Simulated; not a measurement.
Effect of Al vacancy, symmetric start on Al

Start from a 12-atom supercell of Al in the fcc (Cu type) structure (space group Fm-3m, No. 225; a = 3.992 Å) at its relaxed geometry.

The change: a neutral Al vacancy, symmetric start, atoms relaxed at fixed cell.

Calculations: r2SCAN, no SOC. k-mesh 7×5×7 (Γ-centred); smearing 0.05 eV (Fermi–Dirac).

The pressure (compression positive) falls by 1.15 GPa, from -0.2 GPa to -1.3 GPa and the energy gained by relaxation amounts to 0.03 eV. The largest displacement of a host atom from its site in the perfect cell amounts to 0.05 Å and the mean distance from the defect site to its nearest host atoms (each atom of the cell counted once, without its periodic images) drops by 0.03 Å, from 2.82 Å to 2.79 Å.

Final structure:

```
CELL_PARAMETERS angstrom
      0.00000     3.99201     3.99201
      3.99201    -3.99201     3.99201
      3.99201     3.99201     0.00000
ATOMIC_POSITIONS crystal
  Al 0.00000 0.00000 0.50000
  Al 0.16428 0.32759 0.16428
  Al 0.16428 0.32759 0.67145
  Al 0.33333 0.66314 0.33333
  Al 0.32855 0.67241 0.83572
  Al 0.50000 0.00000 0.00000
  Al 0.50000 0.00000 0.50000
  Al 0.67145 0.32759 0.16428
  Al 0.66667 0.33686 0.66667
  Al 0.83572 0.67241 0.32855
  Al 0.83572 0.67241 0.83572
```

In so small a cell the defect repeats every few ångströms: this is an ordered array of vacancies, not a dilute defect. The defect started on the symmetric site and kept its symmetry, so it may sit on a saddle. The defect cell is not spin-polarised.
